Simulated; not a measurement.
The reference is InAs in the zinc blende structure (space group F-43m, No. 216; a = 6.0261 Å). Axes: x, y, z lie along the cube axes.

The values are results of plane-wave PAW DFT at the LDA level (unnamed code 420 eV), no spin-orbit coupling, not measurements.

For the base:

Shortest interatomic distance: 2.609 Å

Modification: a pure shear with ε_xy = ε_yx = 0.0200, atoms relaxed at fixed cell.

**Question.** Estimate the effect on the valley order.

**Answer.** The valley order (the lowest conduction-band minima on the path, energy above the VBM, named in the base's zone) comes out as Γ 0.04 eV; L along [1-1-1] 0.54 eV; L along [111] 0.88 eV; X along [001] 1.17 eV. The Γ value is not the usual s-like conduction valley. LDA wrongly gives unstrained InAs no gap and puts the s-like level at Γ below the p-like ones; the shear splits the p-like levels, and the uppermost of them is the lowest empty level here.

**Question.** Predict the new energy relative to the base.

**Answer.** The energy grows by 5.1 meV/atom.

**Question.** How does this affect the largest internal atomic displacement?

**Answer.** The largest internal atomic displacement is 0.021 Å.

**Question.** What happens to the shortest interatomic distance?

**Answer.** The shortest interatomic distance falls by 0.010 Å (2.609 Å → 2.599 Å).

The cells carry an imposed strain or load. Stability against distortions was not tested. The final runs are not spin-polarised.
